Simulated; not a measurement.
A user runs the unnamed code on a (101) slab of NbP (cut from a parent of space group no. 109; 24 atoms in the cell) and asks whether the run is sound. The aim is a self-consistent single point with DFT, PBE, plane waves, PAW files.

Cell that was meant: a = 3.3833 Å, b = 12.0786 Å, c = 22.8433 Å, α = 90.00°, β = 90.00°, γ = 90.00°.

Part of the input:

Unnamed-code input:
```yaml
basis:
  ecutwfc: 420.0 eV
kpoints:
  mp_grid: { grid: [7, 2, 6] }
hamiltonian:
  xc: pbe
  pseudopotentials: { paw: { folder: ./paw }, kind: paw }
```

Output, abridged:

```
WARN dft: RAYON_NUM_THREADS=1 ignored (pool sized by the plan → 1); use --threads N
   [... lines left out ...]
Bands: 137, of which v1, the nominal top of the filled ones, is band 108 counted from 1 (107 counted from 0)
Symmetry: 4 space group operations
Space group: Cm (ITA 8), of the structure as read, at distance tolerance 9.8e-5 Å
k-points: 32 of 84 (time reversal used)
Initial density: superposition of atomic densities (neutral atoms: chi_scale 0, normalization atom)
Initial wavefunctions: pseudopotential atomic-orbital guess
Eigensolver: davidson
Functional: x = pbe(κ = 0.804, μ = 0.2195149727645171), c = pbe(β = 0.06672455060314922)
SCF iter   1: F=—  HF=-63727.659263 eV  |F-HF|=—  |Δ(HF+E_count)|=         —  Δρ=6.15e-2  dr2=9.57e1  ethr=3.10e-3  ⟨swp⟩=9.0  Hψ=23826  notcnv=0
all-band conjugate gradients solve this SCF's bands
preconditioner: auto → LDOS
SCF iter   2: F=—  HF=-63719.100598 eV  |F-HF|=—  |Δ(HF+E_count)|=    8.56e0  Δρ=5.80e-2  dr2=7.76e1  ethr=3.10e-3  ⟨swp⟩=5.9  Hψ=12746  notcnv=0
   [... lines left out ...]
SCF iter  10: F=—  HF=-63708.152578 eV  |F-HF|=—  |Δ(HF+E_count)|=   3.61e-6  Δρ=9.17e-6  dr2=1.61e-6  ethr=3.99e-9  ⟨swp⟩=2.1  Hψ=6158  notcnv=0
SCF iter  11: F=—  HF=-63708.152580 eV  |F-HF|=—  |Δ(HF+E_count)|=   1.11e-6  Δρ=3.42e-6  dr2=2.22e-7  ethr=7.43e-10  ⟨swp⟩=2.1  Hψ=7413  notcnv=0
SCF iter  12: F=-63708.152580 eV  HF=-63708.152580 eV  |F-HF|=3.28e-8  |Δ(HF+E_count)|=   1.71e-7  Δρ=9.31e-7  dr2=1.33e-8  ethr=4.63e-11  ⟨swp⟩=11.4  Hψ=20083  notcnv=0
SCF 1 converged in 12 iterations: F = -63708.152580 eV  dr2 = 1.33e-8
Free energy (F): -63708.152580 eV
Internal energy: -63707.172951 eV  (E = F + TS)
E sigma→0 (E₀):  -63707.662765 eV
Entropy (-TS):   -0.979629 eV (-40.818 meV/atom)
Fermi energy:    3.521916 eV
--- Forces (eV/Å), atoms counted from 1 ---
  atom   1  Nb    -0.00000000    -0.75806284     0.93744043
  atom   2  Nb     0.00000000     0.45720043     0.06216999
  atom   3  Nb    -0.00000000    -0.75806284     0.93744043
  atom   4  Nb     0.00000000     0.45720043     0.06216999
  atom   5  Nb     0.00000000     0.00743870    -0.23100444
  atom   6  Nb     0.00000000    -0.10090742    -0.18029015
  atom   7  Nb     0.00000000     0.00743870    -0.23100444
   [... lines left out ...]
  atom  24  P      0.00000000    -0.26649288     0.32335267
--- Stress (GPa, compression-positive) ---
       -4.245358       0.000000       0.000000
        0.000000      -4.950973       0.457699
        0.000000       0.457698      -2.689911
  P = ⅓ Tr σ = -3.9621 GPa (-39.621 kbar)
  The stress holds the Pulay correction. Without it, at fixed plane waves, as pw.x and ABINIT print it: P = -3.9685 GPa
```

Problem. Can these results be used? Check the input.

Solution. The results can be used. The input holds k-points along the vacuum direction, which is wasteful: bands are flat across a wide vacuum, so extra points there mostly cost time. Here they raised the number of k-points computed from 8 to 32 and left the results as they were. The run converged in 12 iterations, and against the sound input the free energy is nearly the same (within 1 meV/atom) and the largest force stays at 1.657 eV/Å.

An input that runs soundly differs in these lines (not the only fix; some lines may just follow from the change or write a value another way):
```diff
-  mp_grid: { grid: [7, 2, 6] }
+  mp_grid: { grid: [7, 2, 1] }
```

With that input, the run converged in 12 iterations: free energy E − TS (on the zero of these files) -63708.1526 eV; Fermi level (on the code's own zero) 3.52 eV; pressure averaged over the cell with its vacuum -3.96 GPa; largest force (vector length) 1.657 eV/Å (DFT, PBE, plane waves, PAW files).

On the sound input: the starting cell comes from a database of computed structures (which also holds hypothetical and non-ambient phases and stackings), without a prior relaxation at this level. The slab is cut from that crystal, and its faces are unrelaxed. Its lattice was rescaled in the plane by a random factor within 2.5 % of one. Spin polarisation is off. The two faces of this cut differ, and no dipole correction was used. Forces in this geometry exceed 1 eV/Å.
